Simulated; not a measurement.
A structure of A15 W (0 0 1) on alpha cristobalite (0 0 1) (film strained to the substrate, started from cuts of the bulks and a machine-learned relaxation) off equilibrium:

```
CELL_PARAMETERS angstrom
      5.08305     0.00000     0.09130
      0.00000     5.08305     0.12129
      0.47234     1.47302    25.56973
ATOMIC_POSITIONS crystal
  Si 0.25410 0.17755 0.18172
  Si 0.83339 0.81223 0.03293
  Si 0.76728 0.28814 0.11083
  Si 0.32691 0.64880 0.25139
  O  0.27449 0.36109 0.23047
  O  0.46721 0.26599 0.13489
  O  0.82612 0.58491 0.08574
  O  0.96123 0.20780 0.15867
  O  0.30212 0.87168 0.20256
  O  0.81190 0.08880 0.06485
  Si 0.19049 0.13986 0.46246
  Si 0.81386 0.70205 0.32109
  Si 0.71308 0.17294 0.39080
  Si 0.21605 0.60738 0.53791
  O  0.16624 0.42454 0.48699
  O  0.41426 0.15349 0.41513
  O  0.77743 0.47671 0.36962
  O  0.91228 0.07391 0.43656
  O  0.11739 0.70225 0.29882
  O  0.25703 0.90851 0.50717
  O  0.62252 0.65030 0.27349
  O  0.74391 0.98728 0.34228
  W  0.91617 0.10582 0.65989
  W  0.92244 0.59938 0.65494
  W  0.64594 0.81002 0.75356
  W  0.14582 0.81080 0.75395
  W  0.40526 0.33094 0.70771
  W  0.43279 0.38092 0.61174
  W  0.89487 0.31296 0.75610
  W  0.41622 0.85206 0.65302
  W  0.87382 0.01758 0.85548
  W  0.87452 0.51540 0.85590
  W  0.60435 0.72005 0.94894
  W  0.10286 0.72480 0.94921
  W  0.36204 0.24015 0.91144
  W  0.38428 0.28733 0.80891
  W  0.85406 0.21976 0.95188
  W  0.37471 0.76875 0.85338
```

The numbers are results of PBE (plane waves to 420 eV, PAW), not measurements. Scalar-relativistic, without spin–orbit coupling; the runs are not spin-polarised. Its k-point mesh 6×6×1, Fermi–Dirac width 0.05 eV.

Q: What forces act on the atoms (eV/Å, in the order given), and what is the pressure?

A: 
```tsv
atom	Fx	Fy	Fz
Si1	-0.060	0.095	-0.104
Si2	-0.128	-0.624	1.716
Si3	0.046	-0.048	0.382
Si4	-0.035	0.007	-0.092
O5	0.020	-0.006	0.089
O6	0.040	0.017	-0.165
O7	0.043	0.974	-0.762
O8	0.003	0.012	-0.026
O9	0.015	-0.006	0.048
O10	0.100	-0.653	-1.171
Si11	-0.230	0.026	-0.812
Si12	-0.046	0.002	-0.056
Si13	0.055	-0.052	-0.031
Si14	0.116	0.566	-1.252
O15	-0.024	0.611	0.799
O16	-0.111	0.028	0.221
O17	-0.015	-0.016	0.009
O18	0.073	0.040	0.245
O19	-0.024	0.005	0.059
O20	-0.251	-0.811	0.834
O21	0.003	0.006	0.015
O22	-0.002	0.033	-0.009
W23	-0.098	-0.657	-0.069
W24	-0.403	0.251	-0.076
W25	-0.164	0.018	0.286
W26	0.028	0.112	0.230
W27	0.138	-0.116	0.497
W28	0.425	-0.166	0.430
W29	0.051	0.059	-0.077
W30	0.413	0.061	-0.209
W31	0.002	0.232	-0.249
W32	0.030	-0.396	-0.854
W33	-0.732	0.156	-0.486
W34	0.753	0.076	-0.177
W35	-0.018	-0.015	0.515
W36	-0.018	-0.111	-0.277
W37	0.023	0.395	0.368
W38	-0.018	-0.105	0.212
```

Pressure: -2.22 GPa.
